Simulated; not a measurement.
# Si with two functionals, Si → Sn

Start from Si in the diamond structure (space group Fd-3m, No. 227; a = 5.470 Å).

(Cell as relaxed with PBE.)

Levels (PAW): PBE (420 eV, without spin-orbit coupling); PBEsol (420 eV, no spin-orbit coupling).

Each level relaxes its own structure.

```json
[
 {"base": "volume per atom", "PBE": "20.46 Å³", "PBEsol": "20.05 Å³"},
 {"base": "lattice parameter a", "PBE": "5.470 Å", "PBEsol": "5.434 Å"},
 {"base": "band gap", "PBE": "0.61 eV", "PBEsol": "0.47 eV"}
]
```

Modification: every Si is replaced by Sn; the structure is relaxed again.

```csv
quantity,PBE,PBEsol
lattice parameter a,6.655 Å,…
band gap,zero,…
```

Task: What does PBEsol give?

Result: 
- lattice parameter a, PBEsol: 6.540 Å
- band gap, PBEsol: zero

PBE's lattice parameter a lies 0.115 Å above PBEsol's (1.8 %); the two agree on the band gap. Neither level is exact; PBEsol is the comparison here, not a measurement.

No phonon test of stability was made.
